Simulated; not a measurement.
## CdI2, response to strain

Take CdI₂ in the CdI2 type structure (space group P-3m1, No. 164; a = 4.2422 Å, c = 6.8225 Å; layered, stacked along the Cartesian z axis) as the base. Axes: x lies along a and z along c of the hexagonal cell.

Strains are applied to the cell and any free atomic positions relax.

All numbers come from Kohn–Sham DFT with the PBE-D3(BJ) functional, run with PAW and 420 eV plane waves, scalar-relativistic without spin-orbit coupling.

Notes on the quantities. energy relative to the base: free energy F; pressure: mean of the normal stresses, compression positive.

| change | energy relative to the base | band gap | shortest interatomic distance | gap character | pressure |
|---|---|---|---|---|---|
| base | 0 meV/atom | 2.30 eV | 2.999 Å | – | 0.00 GPa |
| uniaxial strain ε_xx = −2.00 % | +2.0 meV/atom | 2.18 eV | 2.978 Å | indirect, k = (0, 0.111, -0.200) in the run's primitive reciprocal basis → k = (0.444, 0, -0.400) in the run's primitive reciprocal basis | 0.47 GPa |
| uniaxial strain ε_xx = −1.50 % | +1.1 meV/atom | 2.21 eV | 2.983 Å | indirect, k = (0, 0.111, -0.200) in the run's primitive reciprocal basis → k = (0.444, 0, -0.400) in the run's primitive reciprocal basis | 0.35 GPa |
| uniaxial strain ε_xx = −1.00 % | +0.5 meV/atom | 2.24 eV | 2.988 Å | indirect, k = (0, 0.111, -0.200) in the run's primitive reciprocal basis → k = (0.444, 0, -0.400) in the run's primitive reciprocal basis | 0.23 GPa |
| uniaxial strain ε_xx = −0.50 % | +0.1 meV/atom | 2.27 eV | 2.993 Å | indirect, k = (0, 0.111, -0.200) in the run's primitive reciprocal basis → k = (0.444, 0, -0.400) in the run's primitive reciprocal basis | 0.12 GPa |
| uniaxial strain ε_xx = +0.50 % | +0.1 meV/atom | 2.30 eV | 2.996 Å | indirect, k = (0.111, 0, 0.200) in the run's primitive reciprocal basis → k = (0, 0.444, 0.400) in the run's primitive reciprocal basis | -0.11 GPa |
| uniaxial strain ε_xx = +1.00 % | +0.4 meV/atom | 2.29 eV | 2.994 Å | indirect, k = (0.111, 0, 0.200) in the run's primitive reciprocal basis → k = (0, 0.444, 0.400) in the run's primitive reciprocal basis | -0.21 GPa |
| uniaxial strain ε_xx = +1.50 % | +1.0 meV/atom | 2.29 eV | 2.992 Å | indirect, k = (0.111, 0, 0.200) in the run's primitive reciprocal basis → k = (0, 0.444, 0.400) in the run's primitive reciprocal basis | -0.31 GPa |
| uniaxial strain ε_xx = +2.00 % | +1.7 meV/atom | 2.29 eV | 2.989 Å | indirect, k = (0.111, 0, 0.200) in the run's primitive reciprocal basis → k = (0, 0.444, 0.400) in the run's primitive reciprocal basis | -0.41 GPa |
| uniaxial strain ε_xx = +2.50 % | +2.7 meV/atom | 2.29 eV | 2.987 Å | indirect, Γ–C (25 % along) → k = (0, 0.444, 0.400) in the run's primitive reciprocal basis | -0.51 GPa |

Spin-orbit coupling, missing from the scalar runs, can matter with I. Whether these cells are dynamically stable was not tested. k-point labels follow each cell's own Brillouin zone.
